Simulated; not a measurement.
**Si on the 1x1 (111) surface of fcc Ni, ferromagnetic, one in a 2x2 cell, started at the site 'bridge Ni-Ni (span 2.5 Å)'**

Method: PBE (plane waves to 420 eV, PAW).

Set-up: 17 atoms, 6.0 Å thick at the start under the adsorbate (thin: gaps and levels are the slab's own); mesh 7x7x1; 0.1 eV smearing; dipole correction on; 8 atoms held, the rest relaxed; held to the start's symmetry, so lower structures may exist; spin-polarised, no spin-orbit, no U, no dispersion correction. At the end it is bonded to 3 Ni. In PBE it is, or lies within 0.03 eV of, the lowest of the starts that converged.

```json
{
  "adsorption_energy_against_bulk_silicon_per_atom": "-0.55 eV",
  "work_function_of_the_top_face": "4.81 eV",
  "change_of_the_work_function": "-0.26 eV",
  "change_of_the_step_from_the_bottom_to_the_top_vacuum_level_against_the_clean_slab": "-0.25 eV",
  "energy_released_by_relaxation": "0.65 eV",
  "height of the binding atom over the mean of the host atoms within 0.3 Å of the top one": "1.660 Å",
  "magnetic_moment_of_the_cell": "8.79 μB",
  "nearest_host_atoms_of_the_binding_atom": "Ni at 2.22 Å, Ni at 2.22 Å, Ni at 2.22 Å",
  "largest_move_of_a_host_atom": "0.08 Å",
  "note": "in the relaxation the adsorbate left its starting site by 0.7 Å",
  "cost": "roughly 50 core-minutes"
}
```

A negative adsorption energy means that the adsorbate is more stable on the surface than in its reference, here bulk silicon and not a free atom.
